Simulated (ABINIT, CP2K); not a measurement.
A CP2K input for a self-consistent single point of TiB2 (P1, 3 atoms in the cell) (DFT LDA (Pade form), GPW, TZVP-MOLOPT-SR-GTH basis, GTH-PADE potentials (GTH_POTENTIALS)):

```
&GLOBAL
  PROJECT run
  RUN_TYPE ENERGY_FORCE
  PRINT_LEVEL MEDIUM
&END GLOBAL
&FORCE_EVAL
  METHOD Quickstep
  STRESS_TENSOR ANALYTICAL
  &DFT
    BASIS_SET_FILE_NAME BASIS_MOLOPT_UCL
    POTENTIAL_FILE_NAME GTH_POTENTIALS
    &QS
      METHOD GPW
      EPS_DEFAULT 1E-10
    &END QS
    &MGRID
      CUTOFF 600
      REL_CUTOFF 50
      NGRIDS 5
    &END MGRID
    &SCF
      SCF_GUESS ATOMIC
      EPS_SCF 1E-6
      MAX_SCF 100
      ADDED_MOS 4
      &DIAGONALIZATION
        ALGORITHM STANDARD
      &END DIAGONALIZATION
      &MIXING
        METHOD BROYDEN_MIXING
        ALPHA 0.3
        NBUFFER 12
        BETA 1.5
      &END MIXING
      &SMEAR ON
        METHOD GAUSSIAN
        SIGMA [eV] 0.2
      &END SMEAR
    &END SCF
    &KPOINTS
      SCHEME MONKHORST-PACK 8 8 7
      GAMMA_CENTERED T
    &END KPOINTS
    &XC
      &XC_FUNCTIONAL PADE
      &END XC_FUNCTIONAL
    &END XC
    &PRINT
      &MO
        EIGENVALUES T
        OCCUPATION_NUMBERS T
        NDIGITS 8
        FILENAME mo
        &EACH
          QS_SCF 0
        &END EACH
        ADD_LAST NUMERIC
      &END MO
      &MULLIKEN ON
      &END MULLIKEN
    &END PRINT
  &END DFT
  &SUBSYS
    &CELL
      A 3.03000000 0.00000000 0.00000000
      B -1.51500000 2.62405700 0.00000000
      C 0.00000000 0.00000000 3.23000000
      PERIODIC XYZ
    &END CELL
    &COORD
      Ti      -0.02562774    -0.00456586     0.01142128
      B        0.02743513     1.71591548     1.54722491
      B        1.51319260     0.91270738     1.67135381
    &END COORD
    &KIND Ti
      BASIS_SET TZVP-MOLOPT-SR-GTH
      POTENTIAL GTH-PADE-q12
    &END KIND
    &KIND B
      BASIS_SET TZVP-MOLOPT-SR-GTH
      POTENTIAL GTH-PADE-q3
    &END KIND
  &END SUBSYS
  &PRINT
    &FORCES ON
    &END FORCES
    &STRESS_TENSOR ON
    &END STRESS_TENSOR
  &END PRINT
&END FORCE_EVAL
```

### Question
Give the ABINIT input for the same structure, mesh, smearing and functional.

### Answer
This is the input that was run; spellings and numerical settings could be chosen otherwise.

```
# TiB2, PseudoDojo nc-sr-04 LDA standard
pp_dirpath "./"
pseudos "Ti.upf, B.upf"
acell 3*1.0
rprim
         2.8629350788   -4.9587490654    0.0000000000
         2.8629350788    4.9587490654    0.0000000000
         0.0000000000    0.0000000000    6.1038153825
natom 3
ntypat 2
znucl 22 5
typat 1 2 2
xred
         0.9906720000    0.9982600000    0.0035360000
         0.3360130000    0.6539170000    0.4790170000
         0.6733150000    0.3478230000    0.5174470000
ecut 42
occopt 7
tsmear 0.00734986
nband 14
kptopt 1
ngkpt 8 8 7
nshiftk 1
shiftk 0 0 0
nstep 100
toldfe 1.0e-09
prtwf 0
prtden 0
enunit 2
```

Basis settings and potentials, where a program has them, do not carry over. This input uses DFT, LDA (PW92), plane waves, norm-conserving pseudopotentials (PseudoDojo nc-sr-04 LDA standard). LDA parametrisations can differ slightly between programs.

The starting cell has typed, rounded lattice constants, without a prior relaxation at this level. Its atoms were displaced at random from the sites of space group no. 191.
